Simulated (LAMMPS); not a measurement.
Molecular dynamics of 160 Zn and 160 S atoms arriving one at a time, 3 ps apart with 0.2 eV each, on 1162 Å² of the (001) face of ZnSe (zinc blende) held at 360 K.

Method: classical MD, pair style sw, file CdTeZnSeHgS0.sw; code LAMMPS.

| Quantity | Result |
|---|---|
| crystalline share of the atoms inside the film | 0.87 |
| mean coordination inside the film | 4.01 |
| mean height of the film | 6.5 Å |
| rms roughness | 1.5 Å |
| share of arrivals that stuck | 318 of 320 |
| share of arrivals found below the old surface | 2 of 318 |
| substrate atoms found in the film | 2 |
| film grown | crystalline |
| composition of the film | 50 % S, 50 % Zn |
| cost | about 18 core-minutes (a rough figure) |

Potential: file CdTeZnSeHgS0.sw of the LAMMPS distribution; its header cites Zhou, Ward, Martin, van Swol, Cruz-Campa, and D. Zubia, Phys. Rev. B, 88, 085309 (2013).

Caution: growth rates of MD are many orders above those of real deposition. Caution: the face is polar, and the species on top of the substrate isn't recorded.
